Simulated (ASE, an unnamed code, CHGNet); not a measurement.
# How well does each level of theory give the enthalpy of formation of CsCl-type NiAl?

Reference value: -0.640 ± 0.01 eV/atom (measured, 298 K, copied from a table, unchecked, not corrected to a static lattice; as tabulated in Wang et al. (2021), doi:10.1038/s41598-021-94550-5).

| level (code) | value (eV/atom) | difference (eV/atom) |
|---|---|---|
| EMT (ASE) | 0.348 | +0.988 |
| CHGNet 0.3.0 | -0.705 | -0.065 |
| LDA (unnamed code) | -0.703 | -0.063 |
| PBE (unnamed code) | -0.654 | -0.014 |
| PBEsol (unnamed code) | -0.670 | -0.030 |
| PBE-D3(BJ) (unnamed code) | -0.692 | -0.052 |
| r²SCAN-D4 (unnamed code) | -0.687 | -0.047 |
| PBE0 (unnamed code) | -0.752 | -0.112 |
| r²SCAN0 (unnamed code) | -0.737 | -0.097 |

Once the reference is moved by up to 0.100 eV/atom (a margin picked here for doubts on the reference and the settings, and for temperature and zero-point motion) and values within 0.010 eV/atom count as equal, the nearest can be PBE (-0.014 eV/atom), PBEsol (-0.030 eV/atom), r²SCAN-D4 (-0.047 eV/atom), PBE-D3(BJ) (-0.052 eV/atom), LDA (-0.063 eV/atom), CHGNet 0.3.0 (-0.065 eV/atom), r²SCAN0 (-0.097 eV/atom) or PBE0 (-0.112 eV/atom). Farthest off among them: EMT (+0.988 eV/atom).

The measured value isn't corrected to a static lattice, so vibrations enter the comparison.  PBEsol: the magnetic order was assumed, not searched for or taken from measurement. PBE0, r²SCAN0: the run has no spin polarisation, so it can have missed a magnetic state. Each level is taken at its own relaxed cell. Cutoffs and k meshes differ between the levels. The unnamed code's density-functional and Hartree–Fock values are scalar-relativistic unless marked +SOC, with PAW data made under PBE.

Empirical potentials (EMT) are fitted to chosen data: where that held the value shown, agreement is built in, and what lay outside the fit can be far off. Machine-learned potentials (CHGNet 0.3.0) are trained on DFT data: a solid inside that data is no test of them.

Differences are worked out from the printed values.

The unnamed code is a first-principles code.
